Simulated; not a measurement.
## Si (Ia-3, No. 206; start COD 9011056; another form than the element's usual one): properties by level of theory

| level (code) | lattice constant a (Å) | cohesive energy (eV/atom) |
|---|---|---|
| LDA | 6.568 | … |
| PBE | 6.659 | … |
| PBE-D3(BJ) | … | … |
| r²SCAN+rVV10 | 6.635 | … |

### Question
What belongs in the gaps?

### Answer

- LDA, cohesive energy (eV/atom): 5.17
- PBE, cohesive energy (eV/atom): 4.40
- PBE-D3(BJ), lattice constant a (Å): 6.583
- PBE-D3(BJ), cohesive energy (eV/atom): 4.75
- r²SCAN+rVV10, cohesive energy (eV/atom): 4.64

Caveats: the relaxation could not lower the start's symmetry, so the cell can be a saddle point above a distorted one (LDA, PBE, PBE-D3(BJ), r²SCAN+rVV10). The program's density-functional and Hartree–Fock values are scalar-relativistic unless marked +SOC, with PAW data made under PBE.

Computed values are for the static lattice.
